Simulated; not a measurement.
A set of cells, compared by their size of the site moment on Fe.

Cell A: a stack of composition FeW7 built on W (bcc, Im-3m) (110), with 7 atoms on that crystal's sites, 8 atoms, oblique cell of 3.18 × 2.76 Å (7.2 Å²), symmetry Cmm2 within 0.02 Å, 15.4 Å thick under 16 Å of vacuum, in-plane vectors held at the crystal's, which may strain the added film; planes from bottom to top: W × 7 | Fe, its two faces unlike (dipole correction applied); spin state with PBE: net moment 2.3 μB a cell, k-point mesh 18×20×1.
```
FeW7
1.0
    3.18370     0.00000     0.00000
    1.59185     2.25122     0.00000
    0.00000     0.00000    31.48838
W Fe
7 1
Direct
  0.00000   0.00000   0.25635
  0.50000   0.00000   0.32524
  0.00000   0.00000   0.39698
  0.50000   0.00000   0.46850
  0.00000   0.00000   0.53996
  0.50000   0.00000   0.61128
  0.00000   0.00000   0.68300
  0.50000   0.00000   0.74441
```

Cell B: a stack of composition FeMo7 built on Mo (bcc, Im-3m) (110), with 7 atoms on that crystal's sites, 8 atoms, oblique cell of 3.16 × 2.74 Å (7.1 Å²), symmetry Cmm2 within 0.02 Å, 15.3 Å thick under 16 Å of vacuum, in-plane vectors held at the crystal's, which may strain the added film; planes from bottom to top: Mo × 7 | Fe, its two faces unlike (dipole correction applied); spin state with PBE: net moment 2.4 μB a cell, k-point mesh 18×20×1.
```
CELL_PARAMETERS angstrom
      3.16109     0.00000     0.00000
      1.58054     2.23523     0.00000
      0.00000     0.00000    31.37835
ATOMIC_POSITIONS crystal
  Mo 0.00000 0.00000 0.25759
  Mo 0.50000 0.00000 0.32553
  Mo 0.00000 0.00000 0.39715
  Mo 0.50000 0.00000 0.46851
  Mo 0.00000 0.00000 0.53969
  Mo 0.50000 0.00000 0.61090
  Mo 0.00000 0.00000 0.68222
  Fe 0.50000 0.00000 0.74406
```

Plane-wave PAW calculations with the program, its default PAW set, cutoff 420 eV, 500 eV for r2SCAN. The structures are at rest with PBE, within the held lattices; other levels are single points on them. Neutral cells; Fermi-Dirac smearing of at most 0.10 eV in the solids, energies taken to zero width. The lattices are those relaxed with PBE or held as stated, so at other levels the solids can be strained, which adds to the spread. No structure search was made; lower ones may exist. The runs are scalar-relativistic, without spin-orbit coupling. No search over spin orders was made beyond those shown. No correction for cell size. A dispersion term ran beside these levels; it doesn't touch the electrons. Spin density integrated in a sphere around each atom; mean over the atoms, with the range where they differ.

Values (μB):

| system | PBE | r2SCAN |
|---|---|---|
| A | 2.44 | 2.91 |
| B | 2.53 | 2.97 |

With PBE the value of B exceeds that of A by 0.09 μB. With r2SCAN the value of B exceeds that of A by 0.06 μB.
